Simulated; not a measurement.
A run: Nb with a change (biaxial strain −0.83 %, plane normal [111], relaxed out of plane); PBE (plane waves to 420 eV, PAW, no spin-orbit coupling).

Input:

Input:
```yaml
crystal:
  lattice:
    - [4.6442597196, 0, 0]
    - [2.3221298598, 4.022046899, 0]
    - [2.3221298598, -1.3406822997, 0.9599069966]
  atoms:
    - { symbol: Nb, position: [0, 0, 0] }
basis: { ecutwfc: 420, ecutrho_ratio: 4, xc_grid: 2, fft_grid_basis: typed }
kpoints: { mp_grid: { grid: [28, 28, 28] } }
hamiltonian:
  xc: pbe
  dispersion: none
  pseudopotentials: { kind: paw }
scf: { occupations: { method: fermi_dirac, width: 0.1 } }
relax: { f_tol: 0.005, max_steps: 50, cell: { stress_tol: 0.01, fix: [a, b, gamma] } }
output: { forces: true, stress: true }
checkpoint: { write: state.ck, write_every: 1000 }
```

Output (explanatory and most iteration lines left out):

```
Relaxation: its limit of steps is 50 (relax.max_steps)
Pseudopotential: Nb, paw, valence charge 13
Crystal: 1 atoms, lattice volume = 17.931 Å³
Basis set: ecut = 420 eV, 369 PW (Γ), exchange–correlation on 64×64×40 points (8 copies of the dense FFT grid, shifted against one another)
Bands: 11, of which v1, the nominal top of the filled ones, is band 7 counted from 1 (6 counted from 0)
Symmetry: 12 space group operations
Space group: R-3m (ITA 166), of the structure as read, at distance tolerance 2.6e-5 Å
k-points: 2045 of 21952
Functional: x = pbe(κ = 0.804, μ = 0.2195149727645171), c = pbe(β = 0.06672455060314922)
SCF iter   1: F=—  HF=-4552.307079 eV  |F-HF|=—  |Δ(HF+E_count)|=         —  Δρ=3.59e-3  dr2=1.71e-3  ethr=1.77e-3  ⟨swp⟩=5.0  Hψ=131035  notcnv=0
SCF iter   2: F=—  HF=-4552.306793 eV  |F-HF|=—  |Δ(HF+E_count)|=   2.86e-4  Δρ=1.45e-3  dr2=1.75e-4  ethr=1.32e-5  ⟨swp⟩=2.2  Hψ=47552  notcnv=0
SCF 1 converged in 6 iterations: F = -4552.306809 eV  dr2 = 1.11e-11
relax step   1: F+E_penalty+E_count = -4552.30680879 eV  Δ(F+E_penalty+E_count) = +0.000e0 eV  max|allowed force component| = 0.000e0 eV/Å  Δτ_max = 0.0000 Å  P = +2.164 GPa  Ω = 17.931 Å³  fix = [a, b, gamma]  reactions: a +2.306, b +2.306 GPa  (6 SCF iters, dr2 threshold 1.00e-7 eV, accepted)
[... steps on the carried basis left out ...]
relax step   4: F+E_penalty+E_count = -4552.30777746 eV  Δ(F+E_penalty+E_count) = -4.739e-7 eV  max|allowed force component| = 0.000e0 eV/Å  Δτ_max = 0.0000 Å  P = +0.514 GPa  Ω = 18.102 Å³  energy of the carried Pulay correction = -3.242e-5 eV  fix = [a, b, gamma]  reactions: a +0.770, b +0.770 GPa  (3 SCF iters, dr2 threshold 1.02e-9 eV, accepted)
Crystal: 1 atoms, lattice volume = 18.102 Å³
SCF iter   1: F=—  HF=-4552.307811 eV  |F-HF|=—  |Δ(HF+E_count)|=         —  Δρ=3.04e-5  dr2=1.16e-8  ethr=2.27e-8  ⟨swp⟩=3.1  Hψ=197401  notcnv=0
SCF iter   2: F=—  HF=-4552.307810 eV  |F-HF|=—  |Δ(HF+E_count)|=   5.04e-7  Δρ=1.50e-5  dr2=2.53e-9  ethr=8.89e-11  ⟨swp⟩=2.3  Hψ=32813  notcnv=0
SCF 5 converged in 5 iterations: F = -4552.307810 eV  dr2 = 1.51e-13
SCF converged after 5 iterations
Free energy (F): -4552.307810 eV
Internal energy: -4552.259205 eV  (E = F + TS)
E sigma→0 (E₀):  -4552.283507 eV
Entropy (-TS):   -0.048606 eV (-48.606 meV/atom)
Fermi energy:    17.693906 eV
--- Forces (eV/Å), atoms counted from 1 ---
  atom   1  Nb     0.00000000    -0.00000000     0.00000000
--- Stress (GPa, compression-positive) ---
        0.769825      -0.000000       0.000000
        0.000000       0.769825       0.000000
        0.000000       0.000000       0.001051
  P = ⅓ Tr σ = 0.5136 GPa (5.136 kbar)
--- Relaxed structure (4 steps of the walk, 4 accepted, 1 SCFs on fresh bases) ---
  cell:  # Å, volume = 18.1020 Å³
    - [4.644259719630949, 5.981999058628276e-40, 2.278250441861616e-34]
    - [2.3221298598154747, 4.022046898973197, 6.983377765223739e-11]
    - [2.3221298598154747, -1.3406822996745584, 0.9690890195973291]
  atoms:
    - { symbol: Nb, position: [0.0, 0.0, 0.0] }
```

No phonon test of stability was made. The final runs are not spin-polarised. The cell was made from Nb in the bcc (W type) structure (space group Im-3m, No. 229) by this change: biaxial strain −0.83 %, plane normal [111], relaxed out of plane.
